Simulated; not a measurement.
```
CELL_PARAMETERS angstrom
      4.35602     0.00000     0.00000
     -2.17801     3.77243     0.00000
      0.00000     0.00000    35.90000
ATOMIC_POSITIONS crystal
  Te 0.33333 0.66667 0.25304
  Bi 0.66667 0.33333 0.30145
  Te 0.00000 0.00000 0.35846
  Bi 0.33333 0.66667 0.41525
  Te 0.66667 0.33333 0.46403
  Te 0.33333 0.66667 0.54118
  Sb 0.00000 0.00000 0.58783
  Te 0.66667 0.33333 0.64158
  Sb 0.33333 0.66667 0.69538
  Te 0.00000 0.00000 0.74181
```

Values marked by level come from PBE+D3(BJ) (plane waves to 420 eV, PAW); HSE06 (plane waves to 420 eV, PAW). Geometries and values that name no level are of the first. No spin–orbit coupling; with elements this heavy it can move edges by tenths of an eV. Its k-point mesh 9×9×1, Fermi–Dirac width 0.01 eV. HSE06 ran on meshes of its own (6×6×1); its edges and gaps are taken over the mesh and over extra points off it, mostly where PBE has its edges. A dipole correction is on.

Q: Name the layers and their stacking, and give its binding, gap and band alignment.

A: Sb2Te3 (1×1) on Bi2Te3 (1×1), started at antiparallel, shifted by (2/3,1/3) (facing atoms over hollows or bridges; layers strained to one cell).
- step of the vacuum level across the stack (top less bottom) = +0.07 eV
- interaction energy of the frozen layers = -26.3 meV/Å²
- interaction energy without the D3 term at this geometry = +0.3 meV/Å²
- PBE gap over the mesh and listed points off it = 0.49 eV, direct
- valence and conduction edges under the vacuum level of the lower face = 4.97 and 4.48 eV
- HSE06 gap at the same geometry = 0.76 eV
- valence and conduction offsets, upper less lower, from the shift of the potential inside the sheets = +0.37 and -0.18 eV
- pair of offsets from the separate layers' vacuum levels = +0.31 and -0.24 eV
- alignment = type I (straddling)
